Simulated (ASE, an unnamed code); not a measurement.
One thermal frame of Li3OCl (antiperovskite; a metastable compound), cell Li24Cl8O8, with the crystal as the starting point [in the CHGNet run: it stayed crystalline; mean temperature 681 K (target 700 K); density 1.86 g/cm³, volume +8 % from the start crystal's], 700 K, computed in the unnamed code (plane waves, PAW) at several levels on the same positions and k-sampling (Γ only); no spin polarisation or spin-orbit coupling.

Warnings of the HSE06 run: stress exchange threshold loose, stress scf threshold loose. Warnings of the PBE0 run: stress exchange threshold loose, stress scf threshold loose. 

The frame comes from MD with CHGNet (ASE). The base level is PBE (cutoff 420 eV), whose static pressure on this k-sampling is -1.1 GPa. On the run's last frame a denser k-mesh moved the forces by 0.027 eV/Å rms, the static pressure by -0.54 GPa and the free energy by -19 meV/atom, which is about how far such values are converged. That check is the base level's; hybrids converge more slowly with the size of the cell. Differences between levels on one k-sampling err less than the absolute values. Cutoffs of the other levels: 500 eV for r2SCAN, the files' default (420 eV for most) otherwise. Volume per atom 12.91 Å³.

```
level   static pressure less the base's (GPa)  rms force change from the base (eV/Å)  gap at the supercell's Γ (eV)                                    cost
------  -------------------------------------  -------------------------------------  -----------------------------  --------------------------------------
PBE                                         0                                      0                    (not given)                                  (base)
r2SCAN                                   -1.3                                   0.02                           4.51            very roughly 30 core-seconds
HSE06                                    -1.4                                   0.03                           5.32          around 50 core-seconds (rough)
PBEsol                                   -1.5                                   0.02                    (not given)           around 4 core-seconds (rough)
LDA                                      -4.0                                   0.06                    (not given)           around 4 core-seconds (rough)
PBE0                                     -1.5                                   0.03                           6.06  about 50 core-seconds (a rough figure)
```

The unnamed code is a quantum-chemistry and plane-wave program.
